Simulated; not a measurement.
Cell of (GaP)6/(GaAs)6 wurtzite (0001) superlattice on GaP (GaP and GaAs held in this type, which need not be the stable form), with its geometry taken from a PBE run:

```xyz
24
Lattice="3.8816 0.0000 0.0000 -1.9408 3.3616 0.0000 0.0000 0.0000 39.5214" Properties=species:S:1:pos:R:3 pbc="T T T"
Ga     0.0000     2.2410    -0.0437
P      0.0000     2.2410     2.3435
Ga     1.9408     1.1205     3.1470
P      1.9408     1.1205     5.5415
Ga     0.0000     2.2410     6.3456
P      0.0000     2.2410     8.7398
Ga     1.9408     1.1205     9.5437
P      1.9408     1.1205    11.9378
Ga     0.0000     2.2410    12.7418
P      0.0000     2.2410    15.1360
Ga     1.9408     1.1205    15.9401
P      1.9408     1.1205    18.3357
Ga     0.0000     2.2410    19.1349
As     0.0000     2.2410    21.6197
Ga     1.9408     1.1205    22.5299
As     1.9408     1.1205    25.0084
Ga     0.0000     2.2410    25.9190
As     0.0000     2.2410    28.3980
Ga     1.9408     1.1205    29.3087
As     1.9408     1.1205    31.7877
Ga     0.0000     2.2410    32.6982
As     0.0000     2.2410    35.1768
Ga     1.9408     1.1205    36.0869
As     1.9408     1.1205    38.5640
```

Level of theory: PBE with spin-orbit coupling (plane waves to 420 eV, PAW).  Its k-point mesh 9×9×1, Fermi–Dirac width 0.01 eV.

**Question.** Give the plane-averaged electrostatic potential energy of an electron along the normal (the smooth PAW potential), about its mean over the cell.

**Answer.** (z (Å), V (eV)): (0.000, -2.22); (0.293, -0.46); (0.732, 3.03); (1.025, 4.89); (1.317, 4.95); (1.610, 2.98); (2.049, -3.63); (2.342, -6.85); (2.635, -7.48); (2.928, -5.03); (3.367, -1.41); (3.659, 0.62); (3.952, 3.21); (4.245, 4.93); (4.684, 4.12); (4.977, 0.60); (5.270, -3.94); (5.562, -7.02); (6.001, -6.31); (6.294, -3.34); (6.587, -1.29); (6.880, 0.78); (7.319, 4.43); (7.612, 5.08); (7.904, 3.94); (8.343, -2.13); (8.636, -5.94); (8.929, -7.68); (9.222, -6.11); (9.661, -2.08); (9.954, -0.18); (10.246, 2.25); (10.539, 4.53); (10.978, 4.67); (11.271, 2.10); (11.564, -2.49); (11.856, -6.18); (12.296, -7.16); (12.588, -4.35); (12.881, -1.95); (13.174, -0.03); (13.613, 3.72); (13.906, 5.02); (14.198, 4.56); (14.491, 1.78); (14.930, -4.82); (15.223, -7.45); (15.516, -7.02); (15.955, -2.82); (16.248, -0.90); (16.540, 1.30); (16.833, 3.87); (17.272, 4.95); (17.565, 3.30); (17.858, -0.88); (18.151, -5.12); (18.590, -7.70); (18.882, -5.50); (19.175, -2.67); (19.468, -0.73); (19.907, 2.89); (20.200, 4.86); (20.493, 5.11); (20.785, 3.45); (21.224, 1.15); (21.517, 0.90); (21.810, -1.24); (22.103, -3.75); (22.542, -2.51); (22.835, -0.69); (23.127, 1.42); (23.420, 3.97); (23.859, 5.17); (24.152, 3.67); (24.445, 1.54); (24.884, 0.97); (25.177, -1.00); (25.469, -3.63); (25.762, -3.62); (26.201, -0.81); (26.494, 1.24); (26.787, 3.81); (27.079, 5.16); (27.519, 3.87); (27.811, 1.65); (28.104, 1.14); (28.397, 0.45); (28.836, -3.47); (29.129, -3.73); (29.421, -1.80); (29.714, -0.02); (30.153, 3.63); (30.446, 5.13); (30.739, 4.93); (31.032, 2.82); (31.471, 1.15); (31.763, 0.60); (32.056, -2.01); (32.495, -3.81); (32.788, -1.94); (33.081, -0.17); (33.374, 2.14); (33.813, 5.09); (34.105, 5.03); (34.398, 3.03); (34.691, 1.32); (35.130, 0.72); (35.423, -1.77); (35.716, -3.92); (36.008, -3.11); (36.448, -0.30); (36.740, 1.95); (37.033, 4.39); (37.326, 5.27); (37.765, 3.23); (38.058, 1.40); (38.350, 1.17); (38.643, -0.08); (39.082, -3.82); (39.375, -3.24)
